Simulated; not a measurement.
Starting structure for Au on monolayer 1H MoS2, one in a 3x3 cell, started at the site 'bridge S-S (span 3.2 Å)'.

Host crystal: monolayer 1H MoS2, with a band gap (PBE, scalar-relativistic without spin-orbit coupling).

```yaml
crystal:
  lattice:
    - [9.55396, 0.00000, 0.00000]
    - [-4.77698, 8.27397, 0.00000]
    - [0.00000, 0.00000, 22.50000]
  atoms:
    - { symbol: Mo, position: [0.11111, 0.22222, 0.50000] }
    - { symbol: Mo, position: [0.11111, 0.55556, 0.50000] }
    - { symbol: Mo, position: [0.11111, 0.88889, 0.50000] }
    - { symbol: Mo, position: [0.44444, 0.22222, 0.50000] }
    - { symbol: Mo, position: [0.44444, 0.55556, 0.50000] }
    - { symbol: Mo, position: [0.44444, 0.88889, 0.50000] }
    - { symbol: Mo, position: [0.77778, 0.22222, 0.50000] }
    - { symbol: Mo, position: [0.77778, 0.55556, 0.50000] }
    - { symbol: Mo, position: [0.77778, 0.88889, 0.50000] }
    - { symbol: S, position: [0.22222, 0.11111, 0.56945] }
    - { symbol: S, position: [0.22222, 0.44444, 0.56945] }
    - { symbol: S, position: [0.22222, 0.77778, 0.56945] }
    - { symbol: S, position: [0.55556, 0.11111, 0.56945] }
    - { symbol: S, position: [0.55556, 0.44444, 0.56945] }
    - { symbol: S, position: [0.55556, 0.77778, 0.56945] }
    - { symbol: S, position: [0.88889, 0.11111, 0.56945] }
    - { symbol: S, position: [0.88889, 0.44444, 0.56945] }
    - { symbol: S, position: [0.88889, 0.77778, 0.56945] }
    - { symbol: S, position: [0.22222, 0.11111, 0.43055] }
    - { symbol: S, position: [0.22222, 0.44444, 0.43055] }
    - { symbol: S, position: [0.22222, 0.77778, 0.43055] }
    - { symbol: S, position: [0.55556, 0.11111, 0.43055] }
    - { symbol: S, position: [0.55556, 0.44444, 0.43055] }
    - { symbol: S, position: [0.55556, 0.77778, 0.43055] }
    - { symbol: S, position: [0.88889, 0.11111, 0.43055] }
    - { symbol: S, position: [0.88889, 0.44444, 0.43055] }
    - { symbol: S, position: [0.88889, 0.77778, 0.43055] }
    - { symbol: Au, position: [0.05556, 0.27778, 0.65390] }
```

The numbers are results of PBE (plane waves to 420 eV, PAW), not measurements.

Model: 28-atom slab, 2x2x1 mesh, Fermi-Dirac 0.01 eV, dipole correction, 1 atoms held, the rest relaxed; held to the part of the start's symmetry that mesh and held atoms allow; spin-polarised, no spin-orbit, no U, no dispersion correction. Held atoms (counted from 1): 5.

Q: Which atoms move most when this structure relaxes, how far, and what energy is gained?

A: the energy falls by 0.089 eV. The run ends with a moment of 0.5 μB a cell, a value that depends on the mesh. At the end it is bonded to 2 S. In PBE this state lies 0.05 eV over the lowest of the starts that converged ('top S'). Moves over a fifth of the largest (Å, atoms counted from 1):

```json
[
 {"atom": "Au28", "Δx": "-0.56", "Δy": "0.32", "Δz": "0.16"}
]
```

Path of the relaxation:

```json
[
 {"step": "1", "E − E_final (eV)": "0.089", "largest force component (eV/Å)": "0.646"},
 {"step": "2", "E − E_final (eV)": "0.040", "largest force component (eV/Å)": "0.263"},
 {"step": "3", "E − E_final (eV)": "0.017", "largest force component (eV/Å)": "0.140"},
 {"step": "4", "E − E_final (eV)": "0.005", "largest force component (eV/Å)": "0.044"},
 {"step": "5", "E − E_final (eV)": "0.001", "largest force component (eV/Å)": "0.028"},
 {"step": "6", "E − E_final (eV)": "0.000", "largest force component (eV/Å)": "0.012"}
]
```
